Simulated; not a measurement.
Take Ca in the fcc (Cu type) structure (space group Fm-3m, No. 225; a = 5.456 Å; relaxed with 0.1 eV smearing) as the base. Axes: x, y, z lie along the cube axes.

Level of theory: PBEsol, no spin-orbit coupling.

Modification: uniaxial strain ε_zz = −2.00 %, all other strain components held at zero, atoms relaxed at fixed cell.

Problem. Predict the stress tensor and what it implies for the stiffness.

Solution. Stress of the strained cell less that of the base (GPa, compression positive):
```
    0.3     0.0     0.0
    0.0     0.3     0.0
    0.0     0.0     0.5
```

Then −Δσ_ii/ε with ε = -0.0200 gives secant stiffness values (nonlinear terms included at this strain): C33 ≈ 23 GPa, C13 ≈ 17 GPa and C23 ≈ 17 GPa.

No phonon test of stability was made.
